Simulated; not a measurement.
Cl on the 1x1 (0001) surface of TiB2 (cut with top plane Ti), one in a 1x1 cell, energies for each (8.0 Å²). Energies are against ½ Cl2(g), without zero-point or thermal terms; each row is named by its start.

Level of theory: PBE (plane waves to 420 eV, PAW).

Slab: 11 atoms, 9.6 Å thick at the start under the adsorbate (thin: gaps and levels are the slab's own); k 10x10x1, smearing 0.1 eV, dipole-corrected; 4 atoms held, the rest relaxed; each run with such symmetry as its start has; no spin, no spin-orbit, no U, no dispersion correction.

A negative adsorption energy means that the adsorbate is more stable on the surface than in its reference. Heights count from the host atoms within 0.3 Å of the top one.

```json
[
 {"starting site": "top Ti", "E_ads (eV)": "-2.13", "height (Å)": "2.17", "nearest host atom (Å)": "Ti 2.17", "bonded to": "Ti", "Δ work function (eV)": "___", "lateral drift (Å)": "0.0"},
 {"starting site": "over B at depth 1.5 Å", "E_ads (eV)": "-3.29", "height (Å)": "1.70", "nearest host atom (Å)": "Ti 2.44", "bonded to": "Ti", "Δ work function (eV)": "-0.64", "lateral drift (Å)": "0.0"},
 {"starting site": "bridge Ti-Ti (span 3.0 Å)", "E_ads (eV)": "___", "height (Å)": "___", "nearest host atom (Å)": "Ti 2.40", "bonded to": "Ti", "Δ work function (eV)": "___", "lateral drift (Å)": "0.0"}
]
```

Problem. Complete the blanks.

Solution. 
- top Ti, Δ work function (eV): 0.76
- bridge Ti-Ti (span 3.0 Å), E_ads (eV): -2.79
- bridge Ti-Ti (span 3.0 Å), height (Å): 1.86
- bridge Ti-Ti (span 3.0 Å), Δ work function (eV): 0.05
